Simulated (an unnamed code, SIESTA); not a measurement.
# One structure in several programs: GaCuSe2 (I-42d, 8 atoms in the cell)

Self-consistent single point.

```xyz
8
Lattice="-2.8316 2.8316 5.6152 2.8316 -2.8316 5.6152 2.8316 2.8316 -5.6152" Properties=species:S:1:pos:R:3 pbc="T T T"
Ga     2.8316     0.0000     2.8076
Ga     0.0000     0.0000     5.6152
Cu     0.0000     2.8316     2.8076
Cu     0.0000     0.0000     0.0000
Se     1.4158     1.3944    -1.4038
Se     1.3944     4.2474     1.4038
Se     1.4158     1.4372     4.2114
Se     1.4372    -1.4158     7.0190
```

Shared settings, as the unnamed code writes them: kpoints.mp_grid.grid = 3 3 3; magnetization.spin_orbit = true; scf.occupations.method = fermi_dirac; scf.occupations.width = 0.1 eV. Potentials and cutoffs stand in the table.

| code | model | pressure (GPa) | largest force (eV/Å) | cutoff |
|---|---|---|---|---|
| unnamed code | PBE with spin-orbit coupling, default PAW files | 0.51 | 0.123 | default |
| SIESTA | GGA PBE with spin-orbit coupling, numerical atomic orbitals DZP, PseudoDojo PBE fully relativistic norm-conserving potentials (rewritten from UPF to PSML) | – | 0.288 | grid 350 Ry |

A dash marks a value that a program does not give, or that is left out as unsure.

No clean gap comes from the unnamed code and SIESTA: levels at the Fermi energy touch, overlap or are partly filled at this smearing.

The spread over the programs that give each value: largest force within 0.165 eV/Å.

SIESTA uses small atom-centred bases, whose incompleteness enters pressures, forces and empty levels differently from a plane-wave cutoff.

The shared mesh is coarse (it stands for a supercell whose shortest vector is 17 Å), so the values are not converged in it.

The starting cell comes from a database of computed structures (which also holds hypothetical and non-ambient phases and stackings), without a prior relaxation at this level. Its lattice was rescaled by a random factor within 2.5 % of one.

Keys are those of the unnamed code.
